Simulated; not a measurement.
Abridged output:

```
Relaxation: its limit of steps is 50 (relax.max_steps)
Pseudopotential: In, paw, valence charge 13
Pseudopotential: Si, paw, valence charge 4
Pseudopotential: O, paw, valence charge 6
Crystal: 11 atoms, lattice volume = 135.082 Å³
Basis set: ecut = 420 eV, 2645 PW (Γ), exchange–correlation on 80×80×64 points (8 copies of the dense FFT grid, shifted against one another)
Bands: 49, of which v1, the nominal top of the filled ones, is band 38 counted from 1 (37 counted from 0)
Symmetry: 4 space group operations
k-points: 48 of 150
Functional: x = pbesol(κ = 0.804, μ = 0.12345679012345678), c = pbesol(β = 0.046)
SCF iter   1: F=—  HF=-16227.255744 eV  |F-HF|=—  |Δ(HF+E_count)|=         —  Δρ=1.41e-2  dr2=2.10e-1  ethr=1.77e-3  ⟨swp⟩=6.2  Hψ=10594  notcnv=0  defer=57
SCF iter   2: F=—  HF=-16227.195170 eV  |F-HF|=—  |Δ(HF+E_count)|=   6.06e-2  Δρ=2.16e-3  dr2=3.56e-3  ethr=2.76e-4  ⟨swp⟩=2.0  Hψ=3894  notcnv=0  defer=242
SCF 1 converged in 8 iterations: F = -16227.194704 eV  dr2 = 3.21e-8
relax step   1: F+E_penalty+E_count = -16227.19470357 eV  Δ(F+E_penalty+E_count) = +0.000e0 eV  max|allowed force component| = 3.963e-1 eV/Å  Δτ_max = 0.0000 Å  P = -4.135 GPa  Ω = 135.082 Å³  fix = [a, b, gamma]  reactions: a -5.408, b -5.408 GPa; gamma +1.825 GPa/rad  (8 SCF iters, dr2 threshold 1.00e-7 eV, accepted)
[... steps on the carried basis left out ...]
relax step  10: F+E_penalty+E_count = -16227.22086471 eV  Δ(F+E_penalty+E_count) = +8.680e-5 eV  max|allowed force component| = 1.938e-3 eV/Å  Δτ_max = 0.0008 Å  P = -1.918 GPa  Ω = 133.914 Å³  energy of the carried Pulay correction = +2.509e-4 eV  fix = [a, b, gamma]  reactions: a -2.880, b -2.880 GPa; gamma +1.186 GPa/rad  (6 SCF iters, dr2 threshold 2.67e-9 eV, accepted)
Crystal: 11 atoms, lattice volume = 133.914 Å³
SCF iter   1: F=—  HF=-16227.220707 eV  |F-HF|=—  |Δ(HF+E_count)|=         —  Δρ=4.97e-6  dr2=4.59e-9  ethr=3.35e-7  ⟨swp⟩=3.1  Hψ=17612  notcnv=0
SCF iter   2: F=—  HF=-16227.220633 eV  |F-HF|=—  |Δ(HF+E_count)|=   7.39e-5  Δρ=2.34e-6  dr2=1.06e-9  ethr=6.04e-12  ⟨swp⟩=3.3  Hψ=5849  notcnv=0
SCF 11 converged in 6 iterations: F = -16227.220633 eV  dr2 = 2.16e-12
SCF converged after 6 iterations
Free energy (F): -16227.220633 eV
Internal energy: -16227.220633 eV  (E = F + TS)
E sigma→0 (E₀):  -16227.220633 eV
[...]
  atom   9  O     -0.00000000    -0.00000000    -0.00000000
  atom  10  O     -0.00028453    -0.00037109    -0.00021022
  atom  11  O      0.00028453     0.00037109     0.00021022
--- Stress (GPa, compression-positive) ---
       -2.777245      -0.383940       0.007058
       -0.383940      -2.983600       0.009206
        0.007058       0.009206       0.000804
  P = ⅓ Tr σ = -1.9200 GPa (-19.200 kbar)
--- Relaxed structure (9 steps of the walk, 8 accepted, 2 SCFs on fresh bases) ---
  cell:  # Å, volume = 133.9140 Å³
    - [5.528207072127483, -6.079192907462408e-6, -0.007178872322388778]
    - [-1.4347147700059188, 5.338788903963528, -0.007178872324371566]
    - [-0.645634313236485, -0.842044183348329, 4.539579422468654]
  atoms:
    - { symbol: In, position: [0.3086282854292519, 0.6913717145707482, 0.0] }
    - { symbol: In, position: [0.6913717145707481, 0.308628285429252, 0.0] }
    - { symbol: Si, position: [0.21791706633085167, 0.2179170663308517, 0.4066314660036815] }
    - { symbol: Si, position: [0.7820829336691484, 0.7820829336691486, 0.5933685339963187] }
    - { symbol: O, position: [0.922353853461793, 0.611971336472656, 0.7850702284795924] }
    - { symbol: O, position: [0.07764614653820726, 0.38802866352734433, 0.21492977152040801] }
    - { symbol: O, position: [0.3880286635273442, 0.07764614653820724, 0.214929771520408] }
    - { symbol: O, position: [0.6119713364726559, 0.9223538534617929, 0.7850702284795924] }
    - { symbol: O, position: [0.0, -1.3877787807814457e-17, 0.5000000000000001] }
    - { symbol: O, position: [0.6090031962015123, 0.6090031962015123, 0.2827509227269325] }
    - { symbol: O, position: [0.39099680379848795, 0.3909968037984879, 0.7172490772730677] }
```

**Question.** What was computed, and what are the main results?

**Answer.** In2Si2O7, 11 atoms in the cell, with PBEsol, no SOC. The last SCF converged to F = -16227.220633 eV, or -1475.2019 eV per atom, at a pressure of -1.92 GPa. The total energy compares only with runs of the same code, potentials and settings.

The cells carry an imposed strain or load. Whether these cells are dynamically stable was not tested. The cell was made from In2Si2O7 (space group C2/m, No. 12) by this change: biaxial strain +1.44 %, plane normal [001], relaxed out of plane.

Keys are those of the program.
